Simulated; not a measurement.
Start from TiO$_{2}$ in the rutile structure (space group P4_2/mnm, No. 136; a = 4.643 Å, c = 2.964 Å). Axes: x, y, z lie along a, b, c of the conventional cell.

Method: PBE/PAW, without spin-orbit coupling.

For the base:

| Item | Value |
|---|---|
| Valence-band top at Γ | 0.00, -0.43, -0.43 eV |

Modification: tensor shear ε_xz = +1.33 % (engineering shear γ = 0.0266); the atoms relax in the strained cell.

Problem. How does this affect the stress, energy relative to the base and valence-band top at Γ?

Solution. The stress (xx, yy, zz, yz, xz, xy; compression positive) comes out as (0.07, 0.09, 0.02, 0.00, -3.07, 0.00) GPa; the energy goes up by 2.7 meV/atom; the valence-band top at Γ (three highest levels, from the VBM) changes from 0.00, -0.43, -0.43 eV to 0.00, -0.41, -0.43 eV.

The levels and masses belong to the bands next to the band gap. No phonon test of stability was made. The final runs are not spin-polarised.
